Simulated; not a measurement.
```xyz
36
Lattice="4.0476 0.0000 0.0000 -2.0238 3.5054 0.0000 0.0000 0.0000 59.6126" Properties=species:S:1:pos:R:3 pbc="T T T"
Al     0.0000     0.0000     0.0047
As     0.0000     0.0000     2.4918
Al     0.0000     4.6738     3.3182
As     0.0000     4.6738     5.7982
Al     0.0000     2.3369     6.6258
As     0.0000     2.3369     9.1063
Al     0.0000     0.0000     9.9341
As     0.0000     0.0000    12.4148
Al     0.0000     4.6738    13.2423
As     0.0000     4.6738    15.7223
Al     0.0000     2.3369    16.5559
As     0.0000     2.3369    19.0431
Al     0.0000     4.6738    19.8755
As     0.0000     4.6738    22.3626
Al     0.0000     2.3369    23.1891
As     0.0000     2.3369    25.6690
Al     0.0000     0.0000    26.4966
As     0.0000     0.0000    28.9772
Al     0.0000     4.6738    29.8050
As     0.0000     4.6738    32.2857
Al     0.0000     2.3369    33.1132
As     0.0000     2.3369    35.5931
Al     0.0000     0.0000    36.4267
As     0.0000     0.0000    38.9139
Al     0.0000     2.3369    39.7464
As     0.0000     2.3369    42.2335
Al     0.0000     0.0000    43.0599
As     0.0000     0.0000    45.5399
Al     0.0000     4.6738    46.3675
As     0.0000     4.6738    48.8481
Al     0.0000     2.3369    49.6759
As     0.0000     2.3369    52.1565
Al     0.0000     0.0000    52.9840
As     0.0000     0.0000    55.4640
Al     0.0000     4.6738    56.2976
As     0.0000     4.6738    58.7848
```

All values below come from PBE (plane waves to 420 eV, PAW). Spin–orbit coupling is left out; PBE gaps are too small against experiment. Its k-point mesh 9×9×1, Fermi–Dirac width 0.01 eV.

Problem. Which polytype is this, and how does it compare with the cubic form?

Solution. AlAs 18R (hcccch), stacking ACBACBCBACBABACBAC, hexagonality 33 %, space group R3m (a stacking that need not occur in nature); +1.7 meV/atom against 3C, layer spacing over a = 0.8182 (ideal 0.8165).
